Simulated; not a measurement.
# Unnamed-code run on AlN (P6_3mc, 12 atoms in the cell): self-consistent single point

Method of the run: PBEsol, PAW files made with PBE (plane waves; the unnamed code).

This input was run:

Unnamed-code input:
```yaml
# AlN
crystal:
  lattice:
    - [3.14851800, 0.00000000, 0.00000000]
    - [-1.57425900, 2.72669600, 0.00000000]
    - [0.00000000, 0.00000000, 15.44964300]
  atoms:
    - { symbol: Al, position_ang: [0.00000000, 0.00000000, 0.00000000] }
    - { symbol: Al, position_ang: [0.00000000, 0.00000000, 7.72482150] }
    - { symbol: Al, position_ang: [1.57426057, 0.90889776, 12.87341503] }
    - { symbol: Al, position_ang: [-0.00000157, 1.81779824, 5.14859353] }
    - { symbol: Al, position_ang: [1.57426057, 0.90889776, 2.57236556] }
    - { symbol: Al, position_ang: [-0.00000157, 1.81779824, 10.29718706] }
    - { symbol: N, position_ang: [0.00000000, 0.00000000, 13.51225777] }
    - { symbol: N, position_ang: [0.00000000, 0.00000000, 5.78743627] }
    - { symbol: N, position_ang: [1.57426057, 0.90889776, 10.93602980] }
    - { symbol: N, position_ang: [-0.00000157, 1.81779824, 3.21120830] }
    - { symbol: N, position_ang: [1.57426057, 0.90889776, 0.64116018] }
    - { symbol: N, position_ang: [-0.00000157, 1.81779824, 8.36598168] }
basis:
  ecutwfc: 420.0 eV
kpoints:
  mp_grid: { grid: [12, 12, 3] }
hamiltonian:
  xc: pbesol
  pseudopotentials: { paw: { folder: ./paw }, kind: paw }
scf:
  occupations: { method: methfessel_paxton, width: 0.1 eV }
output:
  forces: true
  eigenvalues: true
  stress: true
```

The program printed (abridged):

```
WARN the atoms were moved onto the symmetric positions of the space group found under crystal.symmetry.tolerance 1.0e-5 (fractional …
WARN dft: RAYON_NUM_THREADS=1 ignored (pool sized by the plan → 1); use --threads N
Pseudopotentials: kind: paw
Pseudopotential: Al, paw, valence charge 3
Pseudopotential: N, paw, valence charge 5
Crystal: 12 atoms, lattice volume = 132.636 Å³
Basis set: ecut = 420 eV, 2571 PW (Γ), exchange–correlation on 48×48×216 points (8 copies of the dense FFT grid, shifted against one another)
Bands: 36, of which v1, the nominal top of the filled ones, is band 24 counted from 1 (23 counted from 0)
Symmetry: 12 space group operations
Space group: P63mc (ITA 186), of the structure as read, at distance tolerance 5.1e-5 Å
k-points: 38 of 432 (time reversal used)
PAW frozen core: Al, regenerated for the run's functional, and the local potential with it
PAW frozen core: N, regenerated for the run's functional, and the local potential with it
Initial density: superposition of atomic densities (chi_scale 0.1, normalization cell, long waves kept (reshape's long-wave potential 0.00 eV rms))
Initial wavefunctions: pseudopotential atomic-orbital guess
Eigensolver: davidson
Functional: x = pbesol(κ = 0.804, μ = 0.12345679012345678), c = pbesol(β = 0.046)
SCF iter   1: F=—  HF=-5442.777656 eV  |F-HF|=—  |Δ(HF+E_count)|=         —  Δρ=1.21e-1  dr2=2.48e1  ethr=3.10e-3  ⟨swp⟩=7.5  Hψ=6899  notcnv=0  defer=29
all-band conjugate gradients solve this SCF's bands
preconditioner: auto → none
SCF iter   2: F=—  HF=-5435.681509 eV  |F-HF|=—  |Δ(HF+E_count)|=    7.10e0  S|Δr|=    0.00e0  Δρ=3.32e-2  dr2=1.01e0  ethr=3.10e-3  ⟨swp⟩=3.0  Hψ=3011  notcnv=0  defer=240
SCF iter   3: F=—  HF=-5435.397877 eV  |F-HF|=—  |Δ(HF+E_count)|=   2.84e-1  S|Δr|=    0.00e0  Δρ=1.24e-2  dr2=1.20e-1  ethr=2.11e-3  ⟨swp⟩=1.0  Hψ=1321  notcnv=0  defer=240
SCF iter   4: F=—  HF=-5435.369079 eV  |F-HF|=—  |Δ(HF+E_count)|=   2.88e-2  S|Δr|=    0.00e0  Δρ=6.32e-4  dr2=5.55e-4  ethr=2.51e-4  ⟨swp⟩=1.1  Hψ=1205  notcnv=0  defer=240
SCF iter   5: F=—  HF=-5435.369087 eV  |F-HF|=—  |Δ(HF+E_count)|=   7.09e-6  S|Δr|=    0.00e0  Δρ=2.40e-4  dr2=7.81e-5  ethr=1.16e-6  ⟨swp⟩=2.0  Hψ=1949  notcnv=0  defer=240
SCF iter   6: F=—  HF=-5435.368802 eV  |F-HF|=—  |Δ(HF+E_count)|=   2.84e-4  S|Δr|=    0.00e0  Δρ=6.16e-5  dr2=2.77e-6  ethr=1.63e-7  ⟨swp⟩=2.1  Hψ=1939  notcnv=0  defer=240
SCF iter   7: F=-5435.368802 eV  HF=-5435.368802 eV  |F-HF|=2.17e-8  |Δ(HF+E_count)|=   1.82e-7  S|Δr|=    0.00e0  Δρ=1.04e-5  dr2=9.39e-8  ethr=2.08e-10  ⟨swp⟩=12.8  Hψ=7744  notcnv=0
SCF 1 converged in 7 iterations: F = -5435.368802 eV  dr2 = 9.39e-8
SCF converged after 7 iterations
Stability not checked (fill_not_monotonic)
Free energy (F): -5435.368802 eV
Harris-Foulkes:  -5435.368802 eV  (|F-HF|=2.17e-8)
Internal energy: -5435.368802 eV  (E = F + TS)
E sigma→0 (E₀):  -5435.368802 eV
Fermi energy:    8.107060 eV
Step filling:    the computed levels leave a gap of 3.6434 eV = 36.4 smearing widths
--- Per-component energies (eV) ---
  E_band       = 63.102429
  E_kinetic    = 921.523911
  E_local      = -1283.427869  (includes V_loc(G=0)·N_el)
  E_nonlocal   = 266.780392
  E_hartree    = 466.938894
  E_xc         = -583.401585
  E_vxc        = -633.232738  (∫ρ·V_xc dr)
  E_paw        = -3480.017873  (= ΣΔE_a)
  E_vpaw       = -142.414363  (= ΣTr[D̂ρ^β])
  E_aug_tail   = 0.005069  (compensation charges beyond the density's cutoff)
  E_ewald      = -1744.053169
  E_core_change = 0.283427  (= ΣΔE_core)
  E_smearing   = 0.000000  (= −TS)
  E_closure    = -0.000000  (closes the sum)
  Σ components = -5435.368802   (vs F -5435.368802, Δ=0.00e0)
--- Forces (eV/Å), atoms counted from 1 ---
  atom   1  Al     0.00000000     0.00000000    -0.14221420
  atom   2  Al     0.00000000     0.00000000    -0.14221420
  atom   3  Al    -0.00000000     0.00000000     0.11877938
  atom   4  Al    -0.00000000     0.00000000     0.11877938
  atom   5  Al    -0.00000000     0.00000000     0.04100550
  atom   6  Al     0.00000000     0.00000000     0.04100550
  atom   7  N      0.00000000    -0.00000000     0.02573820
  atom   8  N      0.00000000     0.00000000     0.02573820
  atom   9  N      0.00000000     0.00000000     0.02977916
  atom  10  N     -0.00000000    -0.00000000     0.02977916
  atom  11  N      0.00000000    -0.00000000    -0.07307714
  atom  12  N     -0.00000000     0.00000000    -0.07307714
  max |Σ_I F_I| component: 2.18e-5 eV/Å
--- Stress (GPa, compression-positive) ---
       -9.006352       0.000000       0.000000
        0.000000      -9.006352       0.000000
        0.000000       0.000000     -10.905963
  P = ⅓ Tr σ = -9.6396 GPa (-96.396 kbar)
  The stress holds the Pulay correction. Without it, at fixed plane waves, as pw.x and ABINIT print it: P = -9.9051 GPa
--- Band table (eV; the first three rows and the last of 38) ---
  k-point 0: bands = ["-8.3541", "-8.0173", "-7.9405", "-7.0864", "-7.0257", "-6.4427", "0.5907", "1.7854", "1.8668", "4.3854", "4.4614", "5.7620", "5.7620", "5.8428", "5.8428", "5.9272", "5.9272", "6.1127", "6.1127", "6.1780", "6.1780", "6.2787", [...]
  k-point 1: bands = ["-8.3115", "-8.1862", "-7.7059", "-7.3910", "-6.7476", "-6.5252", "0.7438", "1.1757", "2.6252", "3.5093", "5.2929", "5.7749", "5.7749", "5.8104", "5.8104", "5.9755", "5.9755", "5.9890", "6.0551", "6.0551", "6.2231", "6.2231", [...]
  k-point 2: bands = ["-8.2688", "-7.9369", "-7.8598", "-7.0214", "-6.9604", "-6.3923", "0.6946", "1.8397", "1.9217", "4.2771", "4.3482", "5.3641", "5.5012", "5.5818", "5.6408", "5.7488", "5.7933", "5.8293", "5.8959", "6.0018", "6.0710", "6.1357", [...]
  k-point 37: bands = ["-6.0578", "-6.0578", "-5.9621", "-5.9621", "-5.9227", "-5.9224", "1.8063", "1.8252", "1.8252", "1.9439", "2.1051", "2.1051", "2.6682", "2.6682", "2.8954", "3.2174", "3.3942", "3.3942", "4.6210", "4.6210", "4.8546", "5.1040", [...]
```

The run converged in 7 iterations.

The starting cell was generated: these elements placed on a structure prototype, without a prior relaxation; it need not be a known phase or ordering of this composition. Its lattice was rescaled by a random factor within 2.5 % of one. With a pressure of about -10 GPa the cell is away from its equilibrium volume at this level. The unnamed code's pressure includes its estimate of the finite-basis (Pulay) stress.
